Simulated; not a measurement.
Worked example: self-consistent single point of Cu2Te (P6/mmm, 6 atoms in the cell) in the unnamed code.

Method: LDA (PW92), PAW files made with PBE (plane waves; the unnamed code).

```
Cu2Te
1.0
    4.37244     0.00000     0.00000
   -2.18622     3.78665     0.00000
    0.00000     0.00000     8.65900
Cu Te
4 2
Direct
  0.66667   0.33333   0.15195
  0.33333   0.66667   0.84805
  0.33333   0.66667   0.15195
  0.66667   0.33333   0.84805
  0.00000   0.00000   0.26619
  0.00000   0.00000   0.73381
```

Reference input (self-consistent single point, DFT, PBEsol, plane waves, PAW files made with PBE): kpoints.mp_grid.grid = 7 7 3; hamiltonian.xc = pbesol; hamiltonian.pseudopotentials = {kind: paw} (an earlier, softer set of the program's PAW files); scf.occupations.method = gaussian; scf.occupations.width = 0.136 eV. This run's input differs from it in these lines:

Unnamed-code input:
```diff
@@ -15,3 +15,3 @@
 hamiltonian:
-  xc: pbesol
+  xc: lda
   pseudopotentials: { paw: { folder: ./paw }, kind: paw }
```

The program printed (abridged):

```
SCF iter   1: F=—  HF=-39877.878564 eV  |F-HF|=—  |Δ(HF+E_count)|=         —  Δρ=1.07e-1  dr2=1.09e1  ethr=3.10e-3  ⟨swp⟩=6.7  Hψ=4069  notcnv=0  defer=4
all-band conjugate gradients solve this SCF's bands
preconditioner: auto → LDOS
SCF iter   2: F=—  HF=-39881.234338 eV  |F-HF|=—  |Δ(HF+E_count)|=    3.36e0  Δρ=1.48e-1  dr2=1.80e1  ethr=3.10e-3  ⟨swp⟩=3.8  Hψ=2748  notcnv=0  defer=55
   [... lines left out ...]
SCF iter   8: F=—  HF=-39875.945842 eV  |F-HF|=—  |Δ(HF+E_count)|=   3.10e-4  Δρ=5.38e-4  dr2=3.26e-4  ethr=2.24e-6  ⟨swp⟩=1.3  Hψ=1014  notcnv=0  defer=66
SCF iter   9: F=—  HF=-39875.945795 eV  |F-HF|=—  |Δ(HF+E_count)|=   4.74e-5  Δρ=2.59e-5  dr2=2.99e-6  ethr=3.02e-7  ⟨swp⟩=2.0  Hψ=1287  notcnv=0  defer=66
SCF iter  10: F=—  HF=-39875.945800 eV  |F-HF|=—  |Δ(HF+E_count)|=   4.93e-6  Δρ=2.00e-5  dr2=5.97e-7  ethr=2.76e-9  ⟨swp⟩=2.0  Hψ=1585  notcnv=0  defer=66
SCF iter  11: F=-39875.945800 eV  HF=-39875.945800 eV  |F-HF|=1.14e-8  |Δ(HF+E_count)|=   5.21e-8  Δρ=4.66e-6  dr2=3.48e-8  ethr=9.26e-11  ⟨swp⟩=10.6  Hψ=5336  notcnv=0
SCF 1 converged in 11 iterations: F = -39875.945800 eV  dr2 = 3.48e-8
Free energy (F): -39875.945800 eV
Internal energy: -39875.923757 eV  (E = F + TS)
E sigma→0 (E₀):  -39875.934779 eV
Entropy (-TS):   -0.022043 eV (-3.674 meV/atom)
Fermi energy:    8.413790 eV
--- Forces (eV/Å), atoms counted from 1 ---
  atom   1  Cu    -0.00000000     0.00000000     0.00488507
  atom   2  Cu     0.00000000    -0.00000000    -0.00488507
  atom   3  Cu     0.00000000    -0.00000000     0.00488507
  atom   4  Cu     0.00000000     0.00000000    -0.00488507
  atom   5  Te     0.00000000    -0.00000000    -0.72213548
  atom   6  Te     0.00000000    -0.00000000     0.72213548
--- Stress (GPa, compression-positive) ---
       -9.583281       0.000000       0.000000
        0.000000      -9.583281       0.000000
        0.000000       0.000000      -4.229142
  P = ⅓ Tr σ = -7.7986 GPa (-77.986 kbar)
  The stress holds the Pulay correction. Without it, at fixed plane waves, as pw.x and ABINIT print it: P = -7.8557 GPa
```

The run converged in 11 iterations. Against the reference run the pressure goes from -5.56 to -7.80 GPa and the largest force goes from 0.559 to 0.722 eV/Å.

The starting cell comes from a database of computed structures (which also holds hypothetical and non-ambient phases and stackings), without a prior relaxation at this level. Its lattice was rescaled by a random factor within 2.5 % of one. Spin-orbit coupling is off. Spin polarisation is off. With a pressure of about -8 GPa the cell is away from its equilibrium volume at this level. The unnamed code's pressure includes its estimate of the finite-basis (Pulay) stress. The run gives no clean gap (levels at the Fermi energy touch, overlap or are partly filled at this smearing), which alone does not show that the compound is a metal.
